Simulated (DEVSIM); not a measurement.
Structure: abrupt In0.49Ga0.51P n-p junction, at 250 K.

```
layer (left to right)       material  thickness (μm)  Nd (cm⁻³)  Na (cm⁻³)  τn (s)  τp (s)
---------------------  -------------  --------------  ---------  ---------  ------  ------
1                      In0.49Ga0.51P            22.0     2.9e16          -  2.8e-9  2.8e-9
2                      In0.49Ga0.51P            2.70          -     3.4e16  2.8e-9  2.8e-9
```

Left contact: ohmic. Right contact: ohmic. Voltage is applied to the left contact. Recombination: SRH at mid-gap. Mobility is constant in doping.

The device is made up for the run: typed textbook-type constants, with dimensions and the other settings drawn at random. Values at 300 K; Nc and Nv go as T^1.5, mobilities as T to minus their exponent, the gap by Varshni's rule with the affinity fixed.

```csv
parameter,In0.49Ga0.51P
gap (eV),1.89
affinity (eV),4
permittivity,11.8
Nc (cm⁻³),9e17
Nv (cm⁻³),1.3e19
μn (cm²/Vs),1500
μp (cm²/Vs),80
T exponent of μn,1.66
T exponent of μp,2
Varshni α (eV/K),0.0005
Varshni β (K),250
```

Simulated with DEVSIM: 1D drift-diffusion, Boltzmann statistics, complete ionisation; no tunnelling, impact ionisation, image-force lowering or self-heating.

The doping Nd of layer 1 was swept, all else fixed.

```
doping Nd of layer 1 (cm^-3)  potential step across the device at zero bias (V)  dark forward voltage at 1 A/cm² (V)  largest field in the device at zero bias (V/cm)  dark forward voltage at 100 A/cm² (V)
----------------------------  -------------------------------------------------  -----------------------------------  -----------------------------------------------  -------------------------------------
8.7e14                                                                    1.643                                1.538                                            21000                                  2.325
2.9e15                                                                    1.669                                1.548                                            37000                                  1.891
8.7e15                                                                    1.693                                1.560                                            59000                                  1.751
2.9e16                                                                    1.719                                1.567                                            90000                                  1.700
8.7e16                                                                    1.743                                1.569                                              [?]                                    [?]
2.9e17                                                                    1.769                                1.570                                           130000                                  1.681
```

Fill in the missing entries.


- 8.7e16, largest field in the device at zero bias (V/cm): 110000
- 8.7e16, dark forward voltage at 100 A/cm² (V): 1.687
